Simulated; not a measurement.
**PtS, response to strain**

The reference is PtS (space group P4_2/mmc, No. 131; a = 3.475 Å, c = 6.067 Å). Axes: x, y, z lie along a, b, c of the conventional cell.

Strains are applied to the cell and any free atomic positions relax.

Calculations: PBEsol, no spin-orbit coupling.

Notes on the quantities. energy relative to the base: free energy F; pressure: mean of the normal stresses, compression positive.

| case | largest internal atomic displacement | energy relative to the base | volume per atom | pressure |
|---|---|---|---|---|
| base | – | 0 meV/atom | 18.32 Å³ | -0.01 GPa |
| tensor shear ε_xz = +0.67 % | 0.018 Å | +0.3 meV/atom | 18.32 Å³ | -0.02 GPa |
| tensor shear ε_xz = +1.00 % | 0.027 Å | ___ | 18.32 Å³ | -0.04 GPa |
| tensor shear ε_xz = +1.67 % | ___ | +1.8 meV/atom | 18.31 Å³ | -0.09 GPa |
| tensor shear ε_xz = +1.33 % | 0.035 Å | ___ | 18.31 Å³ | -0.06 GPa |
| tensor shear ε_xz = +2.00 % | 0.053 Å | +2.6 meV/atom | 18.31 Å³ | -0.13 GPa |
| tensor shear ε_xz = +0.33 % | – | +0.1 meV/atom | 18.32 Å³ | -0.01 GPa |

### Question
Complete the table.

### Answer

- tensor shear ε_xz = +1.00 %, energy relative to the base: +0.7 meV/atom
- tensor shear ε_xz = +1.67 %, largest internal atomic displacement: 0.044 Å
- tensor shear ε_xz = +1.33 %, energy relative to the base: +1.2 meV/atom

Whether these cells are dynamically stable was not tested.
